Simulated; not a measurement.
Start of a relaxation of a (6,0) silicon nanotube:

```
CELL_PARAMETERS angstrom
     19.00000     0.00000     0.00000
      0.00000    19.00000     0.00000
      0.00000     0.00000     6.70304
ATOMIC_POSITIONS crystal
  Si 0.68293 0.50000 0.66667
  Si 0.67847 0.60304 0.83333
  Si 0.70608 0.50000 0.33333
  Si 0.59146 0.65842 0.66667
  Si 0.50000 0.70608 0.83333
  Si 0.65842 0.59146 0.16667
  Si 0.60304 0.67847 0.33333
  Si 0.40854 0.65842 0.66667
  Si 0.32153 0.60304 0.83333
  Si 0.50000 0.68293 0.16667
  Si 0.39696 0.67847 0.33333
  Si 0.31707 0.50000 0.66667
  Si 0.32153 0.39696 0.83333
  Si 0.34158 0.59146 0.16667
  Si 0.29392 0.50000 0.33333
  Si 0.40854 0.34158 0.66667
  Si 0.50000 0.29392 0.83333
  Si 0.34158 0.40854 0.16667
  Si 0.39696 0.32153 0.33333
  Si 0.59146 0.34158 0.66667
  Si 0.67847 0.39696 0.83333
  Si 0.50000 0.31707 0.16667
  Si 0.60304 0.32153 0.33333
  Si 0.65842 0.40854 0.16667
```

These are PBE (plane waves to 420 eV, PAW) values and carry that method's errors. Mesh 1×1×12. No spin polarisation. One-dimensional cell, images about 11 Å apart. A hypothetical model, rolled from the buckled silicon sheet (silicene). Fermi–Dirac width 0.05 eV. Atoms and the period are free, but the tube keeps the symmetry of its start, so distortions that would lower the symmetry aren't tested.

Question: What does it relax into, and how much energy is released?

Answer: The free energy falls by 0.457 eV a period.

```
CELL_PARAMETERS angstrom
     19.00000     0.00000     0.00000
      0.00000    19.00000     0.00000
      0.00000     0.00000     6.65484
ATOMIC_POSITIONS crystal
  Si 0.67881 0.50000 0.66647
  Si 0.68315 0.60574 0.83353
  Si 0.71148 0.50000 0.33353
  Si 0.58940 0.65485 0.66647
  Si 0.50000 0.71148 0.83353
  Si 0.65485 0.58940 0.16647
  Si 0.60574 0.68315 0.33353
  Si 0.41060 0.65485 0.66647
  Si 0.31685 0.60574 0.83353
  Si 0.50000 0.67881 0.16647
  Si 0.39426 0.68315 0.33353
  Si 0.32119 0.50000 0.66647
  Si 0.31685 0.39426 0.83353
  Si 0.34515 0.58940 0.16647
  Si 0.28852 0.50000 0.33353
  Si 0.41060 0.34515 0.66647
  Si 0.50000 0.28852 0.83353
  Si 0.34515 0.41060 0.16647
  Si 0.39426 0.31685 0.33353
  Si 0.58940 0.34515 0.66647
  Si 0.68315 0.39426 0.83353
  Si 0.50000 0.32119 0.16647
  Si 0.60574 0.31685 0.33353
  Si 0.65485 0.41060 0.16647
```
